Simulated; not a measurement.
InP: element substitutions

Start from InP in the zinc blende structure (space group F-43m, No. 216; a = 5.9595 Å).

Each row replaces one element on all its sites; cell and atoms are relaxed.

Computed with PBE (plane waves to 420 eV, PAW, no SOC).

For the base:

| Item | Result |
|---|---|
| Volume per atom | 26.46 Å³ |

**Question.** The aim is a volume per atom between 30.72 Å³ and 32.53 Å³. Which of these changes reaches it?
(A) In → Cd
(B) In → Ag
(C) P → S

**Answer.** C, P → S. It gives 31.47 Å³; In → Ag gives 22.31 Å³; In → Cd gives 25.79 Å³. Changes not listed may reach it too

Whether these cells are dynamically stable was not tested. As relaxed here, AgP, InS and CdP are hypothetical phases, not in the database extracts checked. The final runs are not spin-polarised. An odd electron count without spin: InS and CdP.

The program is a quantum-chemistry and plane-wave code.
